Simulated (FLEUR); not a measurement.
A self-consistent single point of SrBi3 (Pm-3m, 4 atoms in the cell) with FLEUR.

Method of the run: FLEUR with PBEsol, all-electron FLAPW (FLEUR), scalar-relativistic valence.

The change in words: lattice scaled by 0.98. Reference geometry:
```yaml
crystal:
  lattice:
    - [5.04969, 0.00000, 0.00000]
    - [0.00000, 5.04969, 0.00000]
    - [0.00000, 0.00000, 5.04969]
  atoms:
    - { symbol: Sr, position: [0.00000, 0.00000, 0.00000] }
    - { symbol: Bi, position: [0.50000, 0.50000, 0.00000] }
    - { symbol: Bi, position: [0.00000, 0.50000, 0.50000] }
    - { symbol: Bi, position: [0.50000, 0.00000, 0.50000] }
```

Reference input (self-consistent single point, DFT, PBEsol, all-electron FLAPW (FLEUR), scalar-relativistic valence): Kmax = 3.8 1/bohr; GmaxXC = 15.2 1/bohr; xcFunctional = PBEs; jspins = 1; l_soc = F; mode = gauss; fermiSmearingEnergy = 0.00367493 Htr; mesh (inpgen div1-3) = 5 5 5; inpgen gamma flag = false; Gmax = 15.2 1/bohr; numbands = 0; maxIterBroyd = 15. This run's input differs from it in these lines:

```diff
@@ -6,3 +6,3 @@
 0.0000000000 0.0000000000 1.0000000000
-9.5425386732
+9.3516876729
 1.0 1.0 1.0
@@ -46,5 +46,5 @@
          <bravaisMatrix>
-            <row-1>    9.5425386731999993     0.0000000000000000     0.0000000000000000</row-1>
-            <row-2>    0.0000000000000000     9.5425386731999993     0.0000000000000000</row-2>
-            <row-3>    0.0000000000000000     0.0000000000000000     9.5425386731999993</row-3>
+            <row-1>    9.3516876729000007     0.0000000000000000     0.0000000000000000</row-1>
+            <row-2>    0.0000000000000000     9.3516876729000007     0.0000000000000000</row-2>
+            <row-3>    0.0000000000000000     0.0000000000000000     9.3516876729000007</row-3>
          </bravaisMatrix>
```

Output (repeated stretches shortened):

```
 Iteration:     1   Distance:       5.35598376 me/bohr^3
 Iteration:     2   Distance:       5.01135087 me/bohr^3
 Iteration:     3   Distance:       1.18766875 me/bohr^3
 Iteration:     4   Distance:       0.25311573 me/bohr^3
 Iteration:     5   Distance:       0.19387220 me/bohr^3
   [... 5 lines left out ...]
 Iteration:    11   Distance:       0.00041149 me/bohr^3
 Iteration:    12   Distance:       0.00008872 me/bohr^3
 Iteration:    13   Distance:       0.00001647 me/bohr^3
 Iteration:    14   Distance:       0.00000952 me/bohr^3
 Run finished successfully
 Stop message:
   Structural relaxation: Done

[file out, last iteration]
             iter=     15
[...]
          total density-effective poten   -1.2094263761E+05
          total charge density-energy d   -1.2822837162E+03
 Updated energy parameters for spin:           1
[...]
 fermi energy and band-weighting factors:
    0.645372    0.683500

[...]
FERMIE:
          first approx. to ef    (T=0)  :   0.321057 htr   (energy of the highest occ. eigenvalue)
          number of occ. states  (T=0)  :        274
          first approx. to seigv (T=0)  : -16.818539 htr
          sum of weights of occ. states :  27.512000
          sum of semicore charge        :   0.000000 e
          fermi energy=   0.32314 har   work function=  -8.79312 ev
          number of valence electrons=  55.00000
   [... lines left out ...]
          total moment                 =     0.00000
 Direct bandgap for spin            1 :    2.7223912381020510E-002  Htr
 ---->    free energy=                    -67905.5288467988 htr
   [... lines left out ...]
      extrapolation for T->0
 ---->    total electron energy=          -67905.5288467988 htr
 ***** TOTAL FORCES ON ATOMS *****
 TOTAL FORCE FOR ATOM TYPE=  1  X=  0.000   Y=  0.000   Z=  0.000
                       FX_TOT= 0.000000 FY_TOT= 0.000000 FZ_TOT= 0.000000
 TOTAL FORCE FOR ATOM TYPE=  2  X=  4.676   Y=  4.676   Z=  0.000
                       FX_TOT= 0.000000 FY_TOT= 0.000000 FZ_TOT= 0.000000
 Structural relaxation: Done
```

The run converged in 14 iterations. FLEUR gives forces in its relaxation mode, with a further iteration, so its stop message speaks of a relaxation. Against the reference run the total energy goes down by 5.0 meV/atom.

The starting cell comes from a database of computed structures (which also holds hypothetical and non-ambient phases and stackings), without a prior relaxation at this level. Its lattice was rescaled by a random factor within 2.5 % of one. For this run, on top of that: lattice scaled by 0.98. Spin-orbit coupling is off. Values depend on the basis (sphere radii, cutoffs, local orbitals), which need not be converged. The log's line on a gap gives a spacing of levels on this mesh, which the program prints for metals too.

Cost on one core of a shared machine: roughly 41 s for this run.
